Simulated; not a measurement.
The parent structure is BP in the zinc blende structure (space group F-43m, No. 216; a = 4.548 Å). Axes: x, y, z lie along the cube axes.

(Cell as relaxed with PBE.)

Levels (PAW, earlier PAW set): PBE (420 eV, no spin-orbit coupling); r2SCAN (500 eV, spin-orbit coupling left out).

Each level relaxes its own structure.

```tsv
base	PBE	r2SCAN
volume per atom	11.76 Å³	11.67 Å³
lattice parameter a	4.548 Å	4.536 Å
band gap	1.25 eV	1.41 eV
```

Now apply this change: uniaxial strain ε_xx = +5.50 %, all other strain components held at zero; the atoms relax in the strained cell.

| quantity | PBE | r2SCAN |
|---|---|---|
| band gap | 0.93 eV | 1.07 eV |
| shift of the gap caused by the change | -0.32 eV | -0.34 eV |
| stress (xx, yy, zz, yz, xz, xy; compression positive) | (-17.52, -3.00, -3.00, 0.00, 0.00, 0.00) GPa | (-18.64, -2.97, -2.97, 0.00, 0.00, 0.00) GPa |
| valence-band top at Γ (three highest levels, from the VBM) | 0.00, 0.00, -0.54 eV | 0.00, 0.00, -0.58 eV |

PBE's band gap lies 0.14 eV below r2SCAN's; PBE's shift of the gap caused by the change lies 0.02 eV above r2SCAN's. Neither level is exact; r2SCAN is the comparison here, not a measurement.

Stability against distortions was not tested.
